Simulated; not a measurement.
System: BeF2 (P3₁21, No. 152). Method: PBE-D3(BJ) (PAW).

Run with plane-wave cutoff 500 eV, scalar-relativistic PAW data made under PBE.

Computed at the level's own relaxed cell.

Problem. What does this level give for the volume per atom, equilibrium lattice constant a and c axis length?

Solution. 
volume per atom: 11.21 Å³/atom
equilibrium lattice constant a: 4.737 Å
c axis length: 5.193 Å

Cost on a shared machine: very roughly 4 core-minutes.
